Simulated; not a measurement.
Consider Cu (space group P6_3/mmc, No. 194; a = 2.5150 Å, c = 8.2627 Å; a cell from a computed database, its experimental status unchecked).

The other end (x = 1) is Ni (space group P6_3/mmc, No. 194; ferromagnetic; a model cell): 10.40 Å³/atom, gap zero; this end may not be an ambient phase.

Method: PBEsol (plane waves to 420 eV, PAW, without spin-orbit coupling).

For the base:

```
Property           Result
---------------  --------
Volume per atom  11.32 Å³
```

Now apply this change: Ni replaces 62.5 % of the Cu, ordered in a cell of 8 atoms (starting symmetry P3m1) and fully relaxed.

Starting cell:

```xyz
8
Lattice="-1.2359 -2.1406 0.0000 -1.2359 2.1406 0.0000 0.0000 0.0000 -16.2412" Properties=species:S:1:pos:R:3 pbc="T T T"
Ni     0.0000     0.0000     0.0000
Ni     0.0000     0.0000    -8.1206
Cu     0.0000     0.0000   -12.1809
Cu     0.0000     0.0000    -4.0603
Ni    -1.2359    -0.7135   -14.2110
Ni    -1.2359    -0.7135    -6.0904
Cu    -1.2359     0.7135   -10.1507
Ni    -1.2359     0.7135    -2.0301
```

Q: What happens to the volume per atom and mixing energy?

A: The volume per atom decreases by 0.61 Å³ (11.32 Å³ → 10.71 Å³); the mixing energy amounts to +0.01 eV/atom (to 0.01 eV only: unlike meshes or grids).

Other magnetic orders, which the real material may have, were not ruled out. Each cell is one ordered arrangement of few atoms, which overstates ordering effects compared with a random alloy. Stability against distortions was not tested. Spin-polarised in the final run: Cu3Ni5 and Ni; the other runs are not. This is not the structure that Cu has at room temperature and ambient pressure. This is not the structure that Ni has at room temperature and ambient pressure.

The program is a first-principles code.
